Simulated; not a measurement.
A structure of (MgS)7/(CdS)7 zinc blende (110) superlattice on CdS (MgS and CdS held in this type, which need not be the stable form) off equilibrium:

```
CELL_PARAMETERS angstrom
      4.19022     0.00000     0.00000
      0.00000     5.92528     0.00000
      0.00000     0.00000    28.32417
ATOMIC_POSITIONS crystal
  Mg 0.00000 0.00000 0.00000
  S  0.50000 0.25000 0.00000
  Mg 0.50000 0.50000 0.06889
  S  0.00000 0.75000 0.06889
  Mg 0.00000 0.00000 0.13778
  S  0.50000 0.25000 0.13778
  Mg 0.50000 0.50000 0.20666
  S  0.00000 0.75000 0.20666
  Mg 0.00000 0.00000 0.27555
  S  0.50000 0.25000 0.27555
  Mg 0.50000 0.50000 0.34444
  S  0.00000 0.75000 0.34444
  Mg 0.00000 0.00000 0.41333
  S  0.50000 0.25000 0.41333
  Cd 0.50000 0.50000 0.48476
  S  0.00000 0.75000 0.48476
  Cd 0.00000 0.00000 0.55873
  S  0.50000 0.25000 0.55873
  Cd 0.50000 0.50000 0.63270
  S  0.00000 0.75000 0.63270
  Cd 0.00000 0.00000 0.70666
  S  0.50000 0.25000 0.70666
  Cd 0.50000 0.50000 0.78063
  S  0.00000 0.75000 0.78063
  Cd 0.00000 0.00000 0.85460
  S  0.50000 0.25000 0.85460
  Cd 0.50000 0.50000 0.92857
  S  0.00000 0.75000 0.92857
```

Level of theory: PBE (plane waves to 420 eV, PAW). No spin–orbit coupling. Its k-point mesh 6×4×1, Fermi–Dirac width 0.01 eV.

Task: What forces act on the atoms (eV/Å, in the order given), and what is the pressure?

Result: 
```csv
atom,Fx,Fy,Fz
Mg1,0.000,0.214,-0.240
S2,0.000,-0.582,0.236
Mg3,0.000,0.309,-0.041
S4,0.000,-0.305,-0.026
Mg5,0.000,0.301,-0.005
S6,0.000,-0.301,-0.001
Mg7,0.000,0.298,0.000
S8,0.000,-0.298,0.000
Mg9,0.000,0.301,0.005
S10,0.000,-0.301,0.001
Mg11,0.000,0.309,0.041
S12,0.000,-0.305,0.026
Mg13,0.000,0.214,0.240
S14,0.000,-0.582,-0.236
Cd15,0.000,0.120,0.233
S16,0.000,0.237,-0.159
Cd17,0.000,-0.009,0.015
S18,0.000,0.015,0.028
Cd19,0.000,-0.004,0.000
S20,0.000,0.005,-0.002
Cd21,0.000,0.000,0.000
S22,0.000,0.001,0.000
Cd23,0.000,-0.004,0.000
S24,0.000,0.005,0.002
Cd25,0.000,-0.009,-0.015
S26,0.000,0.015,-0.028
Cd27,0.000,0.120,-0.233
S28,0.000,0.237,0.159
```

Pressure: -1.00 GPa.
